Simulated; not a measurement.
Base system: TiC in the rock salt structure (space group Fm-3m, No. 225; relaxed with 0.1 eV smearing).

```yaml
crystal:
  lattice:
    - [0.00000, 2.16652, 2.16652]
    - [2.16652, 0.00000, 2.16652]
    - [2.16652, 2.16652, 0.00000]
  atoms:
    - { symbol: C, position: [0.00000, 0.00000, 0.00000] }
    - { symbol: Ti, position: [0.50000, 0.50000, 0.50000] }
```

Cartesian axes are those of the cell as printed.

The values are results of PBE (PAW, no spin-orbit coupling), not measurements.

One change was made to it. Results:

The volume per atom shrinks by 0.09 Å³, from 10.17 Å³ to 10.08 Å³; the pressure goes from zero to 2.4 GPa; the band gap is still zero.

**Question.** Which change produced these results?
(A) isotropic strain +5.04 %
(B) biaxial strain −2.80 %, plane normal [110]
(C) uniaxial strain ε_xx = −0.92 %
(D) biaxial strain +0.21 %, plane normal [001]

**Answer.** C, uniaxial strain ε_xx = −0.92 %. For comparison, the pressure in the other runs: biaxial strain +0.21 %, plane normal [001] gives -0.8 GPa; isotropic strain +5.04 % gives -27.4 GPa; biaxial strain −2.80 %, plane normal [110] gives 11.4 GPa.

Relaxations can't break the symmetry they start with, and stability was not tested. Under uniaxial strain the other cell strains were held at zero; under biaxial strain the cell was relaxed along the plane normal. Run without spin polarisation: TiC.
